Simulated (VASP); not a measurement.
## Lattice constant a of insulating or semiconducting compounds of the antifluorite structure type: LDA against PBE

VASP (plane waves, PAW); cells keep the symmetry of their structure type. Static lattice, each level at its own minimum.

Here x stands for PBE a and y for LDA less PBE.

| solid | PBE a (Å) | LDA less PBE (Å) | cut-off (eV) |
|---|---|---|---|
| Be2C | 4.332 | -0.059 | 520 |
| Li2O | 4.633 | ? | 520 |
| Li2S | 5.707 | -0.137 | 520 |
| Li2Se | 6.009 | -0.154 | 520 |
| Mg2Si | 6.359 | -0.109 | 520 |
| Mg2Ge | 6.413 | -0.143 | 520 |
| Mg2Sn | 6.810 | -0.160 | 520 |
| K2S | 7.471 | -0.269 | 520 |

Taking a straight line for y over the 7 complete rows: With u = x - 6.2, the rows have u = -1.8680, -0.4930, -0.1910, 0.1590, 0.2130, 0.6100, 1.2710. Means: u -0.042714, y -0.1473. About the means, the sum of products is -0.32416 and the sum of squares of u is 5.8144; the slope is their ratio. Least squares gives y = -0.1497 - 0.05575·u. Residuals (row less fit): -0.0134, -0.0148, -0.0149, 0.0496, 0.0186, 0.0237, -0.0484; standard error 0.0356 (degrees of freedom: 5). The slope is -0.0558 with a standard error of 0.015.

Problem. What does the fit predict for y at x = 4.633, and how far is the calculated value from it?

Solution. u = -1.5670, so y = -0.1497 - 0.05575 × (-1.5670) = -0.0623 Å. The calculation gives -0.133 Å, 0.0707 Å below the prediction (33.7 % of the range of y in the table). The row lies between fitted rows. From the scatter of the fitted rows alone, a prediction at this place has a standard error of 0.0442 Å, so the miss is 1.6 times that.

The rows are a random draw from the solids of this series computed here; series whose standard error about the line passes 12 to 30 % of the range of y, or with no trend, aren't shown in this form.
